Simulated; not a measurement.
BN: response to strain

Start from BN in the wurtzite structure (space group P6_3mc, No. 186).

```
CELL_PARAMETERS angstrom
      2.55452     0.00000     0.00000
     -1.27726     2.21228     0.00000
      0.00000     0.00000     4.22456
ATOMIC_POSITIONS crystal
  B  0.33333 0.66667 0.00019
  B  0.66667 0.33333 0.50019
  N  0.33333 0.66667 0.37481
  N  0.66667 0.33333 0.87481
```

Cartesian axes are those of the cell as printed.

Strains are applied to the cell and any free atomic positions relax; under biaxial strain the out-of-plane vector relaxes too.

Computed with PBE/PAW, no SOC.

Candidates:
(a) biaxial strain −1.80 %, plane normal [001], relaxed out of plane
(b) biaxial strain −2.40 %, plane normal [001], relaxed out of plane
(c) biaxial strain −0.60 %, plane normal [001], relaxed out of plane
(d) biaxial strain −1.20 %, plane normal [001], relaxed out of plane
(e) biaxial strain −3.00 %, plane normal [001], relaxed out of plane

Q: Order them by out-of-plane strain, highest first.

A: (e) biaxial strain −3.00 %, plane normal [001], relaxed out of plane (+0.35 %), (b) biaxial strain −2.40 %, plane normal [001], relaxed out of plane (+0.28 %), (a) biaxial strain −1.80 %, plane normal [001], relaxed out of plane (+0.21 %), (d) biaxial strain −1.20 %, plane normal [001], relaxed out of plane (+0.14 %), (c) biaxial strain −0.60 %, plane normal [001], relaxed out of plane (+0.07 %)

Stability against distortions was not tested.
